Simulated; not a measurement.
Starting structure for the (21-31) surface of hcp Os in its 1x1 cell, outermost plane spacing 0.15 Å in the ideal cut.

```xyz
24
Lattice="5.1457 0.0000 0.0000 -1.4601 6.2863 0.0000 0.0000 0.0000 26.0000" Properties=species:S:1:pos:R:3 pbc="T T T"
Os     3.1292     2.9923     8.0713
Os     2.0306     5.4465     8.2185
Os    -0.5423     5.1448     8.9541
Os    -0.1808     1.3127     9.1012
Os     2.3921     1.0110     9.8368
Os     1.2935     3.4652     9.9840
Os     3.8663     3.1635    10.7196
Os     2.7677     5.6177    10.8667
Os     0.1948     5.3160    11.6023
Os     0.5564     1.4839    11.7494
Os     3.1292     1.1822    12.4851
Os     2.0306     3.6364    12.6322
Os    -0.5423     3.3347    13.3678
Os     3.5048     5.7889    13.5149
Os     0.9320     5.4872    14.2506
Os     1.2935     1.6551    14.3977
Os     3.8663     1.3534    15.1333
Os     2.7677     3.8076    15.2804
Os     0.1948     3.5059    16.0160
Os    -0.9038     5.9601    16.1632
Os     1.6691     5.6584    16.8988
Os     2.0306     1.8263    17.0459
Os     4.6034     1.5246    17.7815
Os     3.5048     3.9788    17.9287
```

Method: PBE (plane waves to 420 eV, PAW).

Slab: 24 atoms, 9.9 Å thick at the start (thin: gaps and levels are the slab's own); k 8x6x1, smearing 0.1 eV, dipole-corrected; all atoms relaxed; start symmetry kept, larger cells not searched; no spin, no spin-orbit, no U.

Task: Which atoms move most when this structure relaxes, how far, and what energy is gained?

Result: the energy falls by 0.85 eV. Moves over a fifth of the largest (Å, atoms counted from 1):

| atom | Δx | Δy | Δz |
|---|---|---|---|
| Os1 | 0.03 | 0.05 | 0.16 |
| Os24 | -0.03 | -0.05 | -0.16 |
| Os2 | 0.00 | -0.02 | 0.14 |
| Os23 | 0.00 | 0.02 | -0.14 |
| Os4 | -0.03 | -0.05 | 0.05 |
| Os21 | 0.03 | 0.05 | -0.05 |
| Os3 | -0.03 | -0.02 | 0.03 |
| Os6 | 0.01 | -0.03 | -0.04 |
| Os19 | -0.01 | 0.03 | 0.04 |
| Os22 | 0.03 | 0.02 | -0.03 |
| Os7 | 0.03 | 0.02 | -0.01 |
| Os18 | -0.03 | -0.02 | 0.01 |

Path of the relaxation:

```csv
step,E − E_final (eV),largest force component (eV/Å)
1,0.854,2.230
2,0.180,1.237
3,0.020,0.167
5,0.001,0.047
6,0.000,0.016
```
